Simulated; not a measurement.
Variants of one calculation on a (101) slab of KZnF3 (cut from a parent of space group no. 221; 15 atoms in the cell)

```
KZnF3
1.0
    4.04216     0.00000     0.00000
    0.00000     5.71647     0.00000
    0.00000     0.00000    17.15490
K Zn F
3 3 9
Direct
  0.00000   0.46569   0.37488
  0.00000   0.96569   0.54171
  0.00000   0.46569   0.70854
  0.50000   0.96569   0.37488
  0.50000   0.46569   0.54171
  0.50000   0.96569   0.70854
  0.50000   0.21569   0.29146
  0.00000   0.96569   0.37488
  0.50000   0.71569   0.29146
  0.50000   0.71569   0.45830
  0.00000   0.46569   0.54171
  0.50000   0.21569   0.45830
  0.50000   0.21569   0.62513
  0.00000   0.96569   0.70854
  0.50000   0.71569   0.62513
```

Base run A: PBE, PAW files, self-consistent single point.

Its settings: basis.ecutwfc = 30.9 Ry; kpoints.mp_grid.grid = 7 5 1; hamiltonian.xc = pbe; hamiltonian.pseudopotentials = {kind: paw} (the program's default PAW files); scf.occupations.method = fermi_dirac; scf.occupations.width = 0.0073 Ry.

The starting cell comes from a database of computed structures (which also holds hypothetical and non-ambient phases and stackings), without a prior relaxation at this level. The slab is cut from that crystal, and its faces are unrelaxed. Its lattice was rescaled in the plane by a random factor within 2.5 % of one. Spin polarisation is off, though cut faces can carry moments; the slab shows no gap. The two faces of this cut differ, and no dipole correction was used. In the base run, forces exceed 1 eV/Å.

ΔF is the free energy per atom less that of run A. 

Run A gave: largest force (eV/Å) 2.550; k-points 12.

Runs:
- B: scf.occupations.width: 0.0073 Ry → 0.0367 Ry
- C: crystal.symmetry.detect: default → false
- D: scf.convergence.dr2_threshold: default (1e-07 eV) → 1e-06 eV
- E: vacuum of 5 angstrom (first run: 10 Å)
- F: scf.self_checks: default → high
- G: scf.mixing.algorithm: default (the program chose MSR1) → broyden; scf.mixing.beta: default → 0.1
- H: scf.mixing.algorithm: default (the program chose MSR1) → broyden

What does run B change against A?

The free energy drops by 85.4 meV/atom and the largest force goes from 2.550 to 2.288 eV/Å.

What does run E change against A?

The free energy goes down by 42.6 meV/atom and the largest force goes from 2.550 to 2.457 eV/Å.

| run | ΔF (meV/atom) | largest force (eV/Å) | k-points |
|---|---|---|---|
| A | 0.00 | 2.550 | 12 |
| B | -85.4 | 2.288 | 12 |
| C | 0.00 | 2.550 | 18 |
| D | 0.00 | 2.550 | 12 |
| E | -42.6 | 2.457 | 12 |
| F | 0.00 | 2.550 | 12 |
| G | 0.00 | 2.550 | 12 |
| H | 0.00 | 2.550 | 12 |

Keys are those of the program.
